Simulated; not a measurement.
**Thermal expansion of BN (zinc blende, F-43m)**

Method: quasi-harmonic approximation, LDA; phonon mesh 8×8×8, k mesh 16×16×16. Dynamical quadrupoles are not included, which affects long acoustic waves in this non-centrosymmetric crystal. The pressure is 5 GPa. The structure is held there; whether it is the stable one at that pressure was not tested.

```csv
T (K),α_L (10⁻⁶/K),C_P (J/mol/K),bulk modulus B_T (GPa),γ
100,0.1,0.8,410,0.62
200,0.5,6.5,410,0.71
300,1.5,15.7,409,0.83
400,2.5,24.2,408,0.89
500,3.3,30.7,406,0.92
600,3.9,35.3,404,0.94
700,4.4,38.7,402,0.96
800,4.7,41.1,399,0.96
900,5.0,43.0,397,0.97
1000,5.2,44.4,395,0.98
```

The conventional lattice constants at 300 K is a = 3.580 Å, the entropy at 300 K is 6.6 J/(mol K) and the adiabatic bulk modulus at 300 K comes out as 410 GPa. The bulk modulus without vibrations is 421 GPa and the zero-point volume expansion comes out as 1.15 %.

Whether this phase is the stable one at each condition was not tested.
